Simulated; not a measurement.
IrO2 in the rutile structure (space group P4_2/mnm, No. 136)

```
CELL_PARAMETERS angstrom
      4.48763     0.00000     0.00000
      0.00000     4.48763     0.00000
      0.00000     0.00000     3.16169
ATOMIC_POSITIONS crystal
  Ir 0.00000 0.00000 0.00000
  Ir 0.50000 0.50000 0.50000
  O  0.30859 0.30859 0.00000
  O  0.80859 0.19141 0.50000
  O  0.19141 0.80859 0.50000
  O  0.69141 0.69141 0.00000
```

The values are results of r2SCAN, no spin-orbit coupling, earlier PAW set, not measurements. Settings: 11×11×15 k-points, 0.05 eV Fermi–Dirac smearing.

```yaml
volume_per_atom: 10.61 Å³
density: 11.69 g/cm³
band_gap: zero
total_energy: -4361.618 eV/atom (σ→0; compares only within this code and set-up)
```

Whether these cells are dynamically stable was not tested. No Hubbard U is applied, and correlation can decide whether such a compound is a metal. The final runs are not spin-polarised.
